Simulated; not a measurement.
Run on GeMo₃ (Pm-3n, 8 atoms in the cell): zone-centre phonon calculation.

Level of theory: LDA (PW92), default PAW files made with PBE (plane waves).

```yaml
crystal:
  lattice:
    - [4.95478, 0.00000, 0.00000]
    - [0.00000, 4.95478, 0.00000]
    - [0.00000, 0.00000, 4.95478]
  atoms:
    - { symbol: Ge, position: [0.00000, 0.00000, 0.00000] }
    - { symbol: Ge, position: [0.50000, 0.50000, 0.50000] }
    - { symbol: Mo, position: [0.25000, 0.00000, 0.50000] }
    - { symbol: Mo, position: [0.75000, 0.00000, 0.50000] }
    - { symbol: Mo, position: [0.50000, 0.75000, 0.00000] }
    - { symbol: Mo, position: [0.50000, 0.25000, 0.00000] }
    - { symbol: Mo, position: [0.00000, 0.50000, 0.75000] }
    - { symbol: Mo, position: [0.00000, 0.50000, 0.25000] }
```

Reference input (self-consistent single point, DFT, LDA (PW92), plane waves, default PAW files made with PBE): basis.ecutwfc = 30.9 Ry; kpoints.mp_grid.grid = 7 7 7; hamiltonian.xc = lda; hamiltonian.pseudopotentials = {kind: paw} (the program's default PAW files); scf.occupations.method = fermi_dirac; scf.occupations.width = 0.0073 Ry. This run's input differs from it in these lines:

```diff
@@ -26,7 +26,5 @@
     method: fermi_dirac
-    width: 0.0073 Ry
-output:
-  forces: true
-  eigenvalues: true
-  stress: true
+    width: 0.0147 Ry
+phonons:
+  method: dfpt
```

The program printed (abridged):

```
SCF iter   1: F=—  HF=-37490.314535 eV  |F-HF|=—  |Δ(HF+E_count)|=         —  Δρ=7.41e-3  dr2=3.26e-2  ethr=1.77e-3  ⟨swp⟩=5.1  Hψ=14222  notcnv=0
all-band conjugate gradients solve this SCF's bands
preconditioner: auto → Kerker (q_TF=auto, 2.691 Å⁻¹)
SCF iter   2: F=—  HF=-37490.309611 eV  |F-HF|=—  |Δ(HF+E_count)|=   4.92e-3  Δρ=4.06e-3  dr2=1.12e-2  ethr=2.91e-5  ⟨swp⟩=2.0  Hψ=5598  notcnv=0
   [... lines left out ...]
SCF iter   6: F=—  HF=-37490.306358 eV  |F-HF|=—  |Δ(HF+E_count)|=   6.27e-7  Δρ=1.08e-5  dr2=1.32e-7  ethr=5.81e-9  ⟨swp⟩=2.0  Hψ=6487  notcnv=0
SCF iter   7: F=—  HF=-37490.306358 eV  |F-HF|=—  |Δ(HF+E_count)|=   2.92e-8  Δρ=1.73e-6  dr2=2.21e-9  ethr=1.18e-10  ⟨swp⟩=2.0  Hψ=6676  notcnv=0
SCF iter   8: F=—  HF=-37490.306358 eV  |F-HF|=—  |Δ(HF+E_count)|=  2.26e-10  Δρ=2.50e-7  dr2=5.47e-11  ethr=1.97e-12  ⟨swp⟩=2.0  Hψ=6874  notcnv=0
SCF iter   9: F=-37490.306358 eV  HF=-37490.306358 eV  |F-HF|=0.00e0  |Δ(HF+E_count)|=  1.46e-11  Δρ=2.82e-8  dr2=6.25e-13  ethr=1.00e-12  ⟨swp⟩=5.0  Hψ=17038  notcnv=0
SCF 1 converged in 9 iterations: F = -37490.306358 eV  dr2 = 6.25e-13
DFPT response loops at Γ: preconditioner auto → Kerker (q_TF=auto, 2.691 Å⁻¹) (partly filled bands, converged f_vac=0.000) …
Free energy (F): -37490.306358 eV
Internal energy: -37489.752757 eV  (E = F + TS)
E sigma→0 (E₀):  -37490.029558 eV
Entropy (-TS):   -0.553601 eV (-69.200 meV/atom)
Fermi energy:    19.772600 eV
--- Phonons (Γ-DFPT): 3 representative perturbations + reference, on 64 of 343 k-points (Σ response iterations 12) ---
  k mesh reduced under 4 symmetry operations, with k and −k counted as one. Each operation leaves every solved displacement unchanged or reverses it
  ASR residual: 2.503e-3 → 0.000e0 eV/Å²; symmetrization residual: 1.289e-5 eV/Å²
  ASR residual per site (eV/Å²): 8.70e-5 8.70e-5 2.50e-3 2.50e-3 2.50e-3 2.50e-3 2.50e-3 2.50e-3
  Γ frequencies (cm⁻¹): 0.00 0.00 0.00 125.95 125.95 125.95 134.39 134.39 134.39 186.56 186.56 186.56 189.56 189.56 189.56 203.09 203.09 203.09 229.83 229.83 229.83 247.00 254.50 254.50
  non-analytic LO–TO correction: not included (Born effective charges unavailable; polar crystals: no LO–TO splitting at Γ)
```

The run converged in 9 iterations. 

Summary of the result:
```
Quantity                                                                                                                                                            Result
--------------------------------------------------------  ----------------------------------------------------------------------------------------------------------------
Free energy E − TS (on the zero of these files)                                                                                                             -37490.3064 eV
Fermi level (on the code's own zero)                                                                                                                              19.77 eV
Zone-centre frequencies (cm⁻¹; negative means imaginary)  0, 0, 0, 126, 126, 126, 134, 134, 134, 187, 187, 187, 190, 190, 190, 203, 203, 203, 230, 230, 230, 247, 254, 254
```

The starting cell comes from a database of computed structures (which also holds hypothetical and non-ambient phases and stackings), without a prior relaxation at this level. Its lattice was rescaled by up to half a per cent. Spin polarisation is off.

Cost on one core of a shared machine: roughly 5 min.

Keys are those of the program.
